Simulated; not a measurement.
**Hypothetical P6_3/mmc GeS2: element substitutions**

Start from GeS2 in the 2H-MoS2 type structure (space group P6_3/mmc, No. 194; a hypothetical phase, not in the database extracts checked; layers stacked along the Cartesian z axis, with short S–S contacts of 2.90 Å between them).

```
GeS2
1.0
    3.38221     0.00000     0.00000
   -1.69110     2.92908     0.00000
    0.00000     0.00000    10.39082
Ge S
2 4
Direct
  0.33333   0.66667   0.25000
  0.66667   0.33333   0.75000
  0.33333   0.66667   0.60323
  0.66667   0.33333   0.10323
  0.66667   0.33333   0.39677
  0.33333   0.66667   0.89677
```

Each row replaces one element on all its sites; cell and atoms are relaxed.

Calculations: Kohn–Sham DFT with the PBEsol-D3(BJ) functional, run with PAW and 420 eV plane waves, without spin-orbit coupling, earlier PAW set.

```json
[
 {"variant": "base", "volume per atom": "17.16 Å³", "c/a ratio": "3.072"},
 {"variant": "S → Se", "volume per atom": "?", "c/a ratio": "3.033"},
 {"variant": "Ge → Mo", "volume per atom": "16.33 Å³", "c/a ratio": "?"},
 {"variant": "S → P", "volume per atom": "15.78 Å³", "c/a ratio": "3.256"}
]
```

Task: Some entries are withheld; estimate them.

Result: 
- S → Se, volume per atom: 20.23 Å³
- Ge → Mo, c/a ratio: 3.765

No phonon test of stability was made. As relaxed here, GeSe2 and GeP2 are hypothetical phases, not in the database extracts checked. The final runs are not spin-polarised. MoS2 is the compound that gives the structure type its name; it keeps the space group and has well-separated layers, hence its much larger c/a ratio. In GeP2 the layers have joined through P–P bonds, so it is no longer a layered 2H-MoS2 type structure, though the space group is kept.
